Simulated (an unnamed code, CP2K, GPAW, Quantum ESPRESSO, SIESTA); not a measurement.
## One structure in several programs: VCu3O4 (I-42m, 8 atoms in the cell)

Self-consistent single point.

```yaml
crystal:
  lattice:
    - [-2.31236, 2.31236, 4.55176]
    - [2.31236, -2.31236, 4.55176]
    - [2.31236, 2.31236, -4.55176]
  atoms:
    - { symbol: V, position: [0.00000, 0.00000, 0.00000] }
    - { symbol: Cu, position: [0.25000, 0.75000, 0.50000] }
    - { symbol: Cu, position: [0.75000, 0.25000, 0.50000] }
    - { symbol: Cu, position: [0.50000, 0.50000, 0.00000] }
    - { symbol: O, position: [0.11159, 0.65947, 0.00000] }
    - { symbol: O, position: [0.34053, 0.34053, 0.45212] }
    - { symbol: O, position: [0.65947, 0.11159, 0.00000] }
    - { symbol: O, position: [0.88841, 0.88841, 0.54788] }
```

Shared settings, as the unnamed code writes them: kpoints.mp_grid.grid = 5 5 5; scf.occupations.method = gaussian; scf.occupations.width = 0.136 eV. Potentials and cutoffs stand in the table.

```json
[
 {"code": "CP2K", "model": "PBEsol, GPW, DZVP-MOLOPT-SR-GTH basis, GTH-PBE potentials (GTH_POTENTIALS)", "pressure (GPa)": "-9.25", "largest force (eV/Å)": "0.742", "cutoff": "grid 600 Ry"},
 {"code": "unnamed code", "model": "PBEsol, PAW files made with PBE", "pressure (GPa)": "-11.46", "largest force (eV/Å)": "0.734", "cutoff": "420 eV"},
 {"code": "Quantum ESPRESSO", "model": "PBEsol, SSSP 1.1.2 efficiency (PBE) pseudopotentials", "pressure (GPa)": "-11.27", "largest force (eV/Å)": "0.751", "cutoff": "55 Ry"},
 {"code": "GPAW", "model": "PBEsol, GPAW PAW datasets PBEsol (made by gpaw-setup)", "pressure (GPa)": "–", "largest force (eV/Å)": "0.710", "cutoff": "900 eV"},
 {"code": "SIESTA", "model": "GGA PBEsol, numerical atomic orbitals DZP, PseudoDojo PBEsol standard norm-conserving potentials (rewritten from UPF to PSML)", "pressure (GPa)": "-12.33", "largest force (eV/Å)": "0.646", "cutoff": "grid 350 Ry"}
]
```

A dash marks a value that a program does not give, or that is left out as unsure.

On the unnamed code's run: spin polarisation is off, so a magnetic state, if there is one, cannot be reached.

The spread over the programs that give each value: pressure within 3.08 GPa; largest force within 0.105 eV/Å.

CP2K and SIESTA use small atom-centred bases, whose incompleteness enters pressures, forces and empty levels differently from a plane-wave cutoff. The unnamed code's pressure is given at a fixed set of plane waves, as the other plane-wave codes print theirs; with its correction for the finite basis it is -11.02 GPa (the shift of 0.45 GPa shows how far the cutoff is from converged). The pressure of GPAW is left out: its cutoff lies under the one at which its stress was checked. In the pressure, CP2K (by 2.12) lies more than 1 GPa from the median of the plane-wave programs. The largest force is lowest in SIESTA, at 0.646 eV/Å.

The starting cell comes from a database of computed structures (which also holds hypothetical and non-ambient phases and stackings), without a prior relaxation at this level. Its lattice was rescaled by a random factor within 2.5 % of one.

Keys are those of the unnamed code.
